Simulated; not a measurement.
Amorphous cells of C, N, Si: the gap between the highest filled and lowest empty level at the zone centre, by PBE and by a single point of r2SCAN on the same geometry (PBE, scalar-relativistic without spin-orbit coupling (plane waves to 420 eV, PAW); r2SCAN at 500 eV). The networks come from melt-quench runs on the CHGNet potential at compositions and starting densities chosen by hand, with anions pushed apart in the CHGNet dynamics, and DFT then relaxed them. The cells are small and were quenched far faster than real films, so single cells scatter. Defect or tail levels can set these gaps. The rows are the first to finish with both values and no moments.

| cell | PBE gap x (eV) | r2SCAN gap y (eV) |
|---|---|---|
| A (Si60C24N48, 2.76 g/cm3) | 0.29 | 0.38 |
| B (Si45C27N24, 2.62 g/cm3) | 0.35 | 0.43 |
| C (Si30C18N16, 2.65 g/cm3) | 0.74 | 0.83 |
| D (Si30C12N24, 2.83 g/cm3) | 0.81 | 0.90 |
| E (Si24C16N32, 2.59 g/cm3) | 0.89 | withheld |
| F (Si30C12N24, 2.75 g/cm3) | 1.51 | 1.74 |

Q: Fit a straight line through the 5 full rows and predict the withheld value for E (Si24C16N32, 2.59 g/cm3).

A: Means: x = 0.740, y = 0.856. Slope = Σ(Δx Δy) / Σ(Δx²) = 1.064 / 0.9524 = 1.12; the r.m.s. residual is 0.025. Prediction: 0.856 + 1.12 × (0.89 − 0.740) = 1.02. The run gave 0.97, 0.05 below the line.
